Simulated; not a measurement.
L1₂ (Cu3Au-type) Pt3Co: properties by level of theory

Reference values: magnetic moment 1.64 μB (measured, temperature not stated, Co site; as tabulated in Paudyal et al. (2004), arXiv:cond-mat/0312215).

```
level (code)   lattice parameter a (Å)  bulk modulus (GPa)  enthalpy of formation (eV/atom)  magnetic moment (μB)
-------------  -----------------------  ------------------  -------------------------------  --------------------
BLYP                    3.963                   …                           -0.065                  2.04
PBE                     3.885                 228                           -0.060                     …
RPBE                        …                 208                                …                     …
PBE0                    3.882                 219                           -0.417                     …
```

Problem. Some entries are withheld; supply them.

Solution. 
- BLYP, bulk modulus (GPa): 184
- PBE, magnetic moment (μB): 2.01
- RPBE, lattice parameter a (Å): 3.912
- RPBE, enthalpy of formation (eV/atom): -0.072
- RPBE, magnetic moment (μB): 2.09
- PBE0, magnetic moment (μB): 2.49

Caveats: an element that serves as reference has a cell well above its measured volume (BLYP); the cell is over a tenth larger than the published one: the level's own overestimate first of all, though another phase or state, or a fault of the published cell, is possible (BLYP); the enthalpy of formation is several times that of the semilocal levels, and global hybrids describe itinerant magnetic metals poorly, so it is no guide to the alloy's real stability (PBE0). The program's density-functional and Hartree–Fock values are scalar-relativistic unless marked +SOC, with PAW data made under PBE.

The magnetic moments are those of the Co site, not of the whole cell; the Pt sites carry smaller ones.

Spin-polarised runs: BLYP (parallel moments), PBE (parallel moments), RPBE (parallel moments), PBE0 (parallel moments).

Static lattice: no zero-point or thermal effects.
